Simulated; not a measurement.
metastable 2H silicon carbide: the defect C interstitial

The numbers are results of PBE, PAW (plane waves to 420 eV), not measurements. A 3×2×2 supercell of 96 sites was used; the energies come from a 2×2×2 shifted sampling of its zone. Site at the start: void with 3C3Si nearest. Charged cells carry a point-charge image correction with potential alignment at far atoms. Dielectric constants: PBE linear response of the host. Host gap at this level: 2.31 eV. These values are not converged in cell size to better than tenths of an eV. Levels are measured in PBE's own, too narrow, gap. Spin–orbit coupling is left out. Each state is the lowest found from its start.

Formation energies E_f are given with the Fermi level at the valence-band maximum. Chemical conditions: C-rich (Δμ(C) = 0.00 eV; only phases computed here count, gases as isolated molecules at 0 K); Si-rich (Δμ(C) = -0.40 eV; only phases computed here count, gases as isolated molecules at 0 K). Reference phases: C: graphite.

The name describes the start; the neighbours show where the added atom ended.

```csv
charge,moment (μB),largest move off a lattice site (Å),neighbours of the added atom at the end (Å),image correction with alignment (eV),"E_f, C-rich (eV)","E_f, Si-rich (eV)",above the lowest spin state (eV)
+2,not spin-polarised,0.70,"C 1.27, Si 1.91, Si 1.91",0.90,4.96,5.36,0.00
+1,1.0,0.69,"C 1.31, Si 1.84, Si 1.84",0.26,5.29,5.70,0.00
0,2.0,0.69,"C 1.36, Si 1.78, Si 1.80",0.00,6.37,6.77,0.00
0,not spin-polarised,0.51,"C 1.39, Si 1.73, Si 1.87",0.00,6.67,7.07,0.30
```

The two neutral states ended in different geometries, with the added atom paired with a different carbon atom in each, so the 0.30 eV between them isn't a pure spin splitting. No other site or start that was run ended lower by more than 0.1 eV.

Transition levels above the valence-band maximum: ε(+2/+1) = 0.34 eV; ε(+1/0) = 1.07 eV. On the lower envelope of the bound states, inside the gap: (+2/+1) at 0.34 eV; (+1/0) at 1.07 eV. Only the charges 0, +1 and +2 are compared, so acceptor levels higher in the gap aren't ruled out.

Flagged in the runs: a doubtful potential alignment, a host whose relaxation on this sampling wasn't shown to rest, a strain field that reaches the edge of the cell.
